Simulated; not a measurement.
rock-salt BaO (0 0 1) on silicon (0 0 1) (film strained to the substrate, started from cuts of the bulks and a machine-learned relaxation; metallic at this level, with no gap by band count; slabs Si12 and Ba4O4, both on their formulas)

A periodic stack without vacuum, rock-salt BaO (0 0 1) on silicon (0 0 1) (film strained to the substrate, started from cuts of the bulks and a machine-learned relaxation; metallic at this level, with no gap by band count; slabs Si12 and Ba4O4, both on their formulas): substrate slab Si12, film Ba4O4, surface cells [[1, 0], [1, 1]] and [[1, 0], [1, 1]], film strained by -1.9 and -1.9 %, outermost planes Si/Si and BaO/BaO as cut, which need not be the usual terminations. With one Si atom per layer in the cell, the silicon faces can't form their usual dimers.

The start was prepared with a machine-learned potential, and the result is one local minimum, with the in-plane cell held and forces under 0.04 eV/Å; the film has ended far from its bulk form: its planes lie further apart than in strained bulk BaO, and in each of them O has moved off the Ba plane towards the interface with the short O–Si contact. The offsets below take the film's band edges from undistorted strained bulk BaO, so they are rough for this polar film.

Values marked by level come from PBE (plane waves to 420 eV, PAW); HSE06 (plane waves to 420 eV, PAW). Geometries and values that name no level are of the first. No spin–orbit coupling; PBE gaps are too small against experiment. Its k-point mesh 6×6×1, Fermi–Dirac width 0.05 eV. HSE06 ran on meshes of its own (6×6×6, 3×3×3); its edges and gaps are taken over the mesh and over extra points off it, mostly where PBE has its edges.

The interface area is 15.0 Å² and the period is 29.25 Å. The heights between the nearest atoms of the two slabs at the two interfaces is 1.69 and 3.04 Å, the Ba–Si contacts across the interfaces within 1.22 times the sum of covalent radii comes out as 8, mean 3.54 Å and the O–Si contacts across the interfaces within 1.22 times the sum of covalent radii comes out as 1, mean 1.72 Å. The valence offset, film less substrate (PBE, at the middle of a substrate layer that carries a field) is -0.27 eV. The valence offset, film less substrate (HSE06 edges on the PBE line-up, at the middle of a substrate layer that carries a field) comes out as -0.88 eV and the conduction offset (HSE06 edges on the PBE line-up, at the middle of a substrate layer that carries a field) is +1.15 eV. The spin-polarised check at this geometry comes out as falls back to no moment and the slope of the mean potential energy in the substrate comes out as -6.4 MV/cm × e. This field shifts the silicon bands strongly from one interface to the other, so the offsets hold for the middle of the slab and not for either interface.

```
CELL_PARAMETERS angstrom
      3.86918     0.00230     0.05129
     -0.00106     3.86601     0.16931
     -0.30888     2.19061    29.36926
ATOMIC_POSITIONS crystal
  Si 0.99352 0.13371 0.11036
  Si 0.49446 0.17963 0.06389
  Si 0.49178 0.54958 0.20377
  Si 0.99269 0.59173 0.15726
  Si 0.99003 0.96564 0.29713
  Si 0.49094 0.00772 0.25042
  Si 0.48776 0.38095 0.39045
  Si 0.98869 0.42356 0.34381
  Si 0.98536 0.80474 0.48383
  Si 0.48630 0.83839 0.43715
  Si 0.48289 0.08331 0.57332
  Si 0.98370 0.26146 0.53135
  Ba 0.47885 0.98141 0.74696
  Ba 0.98108 0.57165 0.64188
  Ba 0.47562 0.76291 0.96011
  Ba 0.97728 0.38618 0.85104
  O  0.97916 0.50005 0.72742
  O  0.48124 0.10730 0.63123
  O  0.97595 0.35911 0.93515
  O  0.47740 0.90225 0.83171
```
